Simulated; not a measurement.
Adsorption energy and surface dipole of N on the 1x1 (101) (indexed on the two-atom tetragonal cell) surface of TiAl (cut with top plane Al + Ti), one in a 2x1 cell, started at the site 'top Al', worked from the runs' numbers; total energies count from the potentials' own zero.

These are RPBE, at the PBE geometry (plane waves to 420 eV, PAW) values and carry that method's errors.

Set-up: 17 atoms, 7.1 Å thick at the start under the adsorbate (thin: gaps and levels are the slab's own); mesh 5x6x1; 0.1 eV smearing; dipole correction on; single point; on the structure that PBE left under its start's symmetry; spin-polarised (with the adsorbate the cell ends at 1.5 μB, mostly on the Ti atoms of the bottom face, not on N), no spin-orbit, no U, no dispersion correction. At the end it is bonded to Al + 2 Ti. In PBE this state lies 0.06 eV over the lowest of the starts that converged ('bridge Ti-Ti (span 2.8 Å)').

```csv
quantity,value
slab with the adsorbate,-24744.091 eV
"clean slab, same cell and mesh",-24356.667 eV
"reference, ½ N2(g)",-385.754 eV
area of the cell,27.99 Å²
change of the step from the bottom to the top vacuum level,0.535 eV
```

**Question.** What is the adsorption energy against this reference?

**Answer.** E(slab + adsorbate) − E(slab) − E(reference) = -1.67 eV, so in this state the adsorbate is more stable than in the reference, at a coverage of 3.57 a nm².

**Question.** What dipole does adsorption add to the slab along the outward normal (Helmholtz relation, ε₀ = 0.005526 e/(V·Å))?

**Answer.** p = −ε₀·A·ΔV = -0.083 e·Å = -0.40 D; its negative end points to the vacuum, which raises the vacuum level.
